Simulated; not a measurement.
```yaml
crystal:
  lattice:
    - [6.55135, 0.00000, 0.00000]
    - [0.00000, 5.66612, 0.00030]
    - [0.00000, 0.00028, 5.30597]
  atoms:
    - { symbol: Zn, position: [0.99987, 0.33257, 0.00507] }
    - { symbol: Zn, position: [0.50013, 0.33257, 0.00507] }
    - { symbol: Zn, position: [0.25000, 0.83506, 0.00498] }
    - { symbol: Ga, position: [0.75000, 0.83349, 0.00848] }
    - { symbol: Zn, position: [0.25000, 0.16438, 0.49856] }
    - { symbol: Zn, position: [0.75000, 0.15745, 0.48778] }
    - { symbol: Zn, position: [0.50908, 0.67234, 0.48870] }
    - { symbol: Zn, position: [0.99092, 0.67234, 0.48870] }
    - { symbol: O, position: [0.00261, 0.33402, 0.38021] }
    - { symbol: O, position: [0.49739, 0.33402, 0.38021] }
    - { symbol: O, position: [0.25000, 0.83034, 0.38005] }
    - { symbol: N, position: [0.75000, 0.83446, 0.36169] }
    - { symbol: O, position: [0.25000, 0.16896, 0.87977] }
    - { symbol: O, position: [0.75000, 0.15305, 0.87878] }
    - { symbol: O, position: [0.51012, 0.67248, 0.87998] }
    - { symbol: O, position: [0.98988, 0.67248, 0.87998] }
```

The mixing enthalpy is taken against the end members in the wurtzite type, relaxed in the same cell and mesh.

These are PBE (plane waves to 420 eV, PAW) values and carry that method's errors. Scalar-relativistic, without spin–orbit coupling; PBE gaps are too small against experiment. Its k-point mesh 3×4×4, Fermi–Dirac width 0.01 eV.

Q: Give the composition and order of this alloy cell, and its volume, bond lengths, mixing enthalpy and gap.

A: A 16-atom cell of (Ga,Zn)(N,O) started in the wurtzite structure, site fractions Ga 0.125, Zn 0.875, N 0.125, O 0.875, short-range order -0.14 in the first shell of the mixed sites (0 is random, a negative value favours unlike neighbours), space group Pm at the end.
The volume per atom is 12.31 Å³. The O–Zn bonds is 2.019 Å on average, from 1.986 to 2.076 (25). The Ga–O bonds is 1.940 Å on average, from 1.937 to 1.941 (3), the N–Zn bonds is 1.947 Å on average, from 1.947 to 1.949 (3) and the Ga–N bonds comes out as 1.874 Å on average, from 1.874 to 1.874 (1). The mixing enthalpy per site of the first mixed sublattice is 46 meV and the departure of the mean lattice parameter from Vegard's line is under 0.15 %, inside the noise of the relaxations. The PBE gap over the mesh and listed points off it comes out as 0.30 eV.
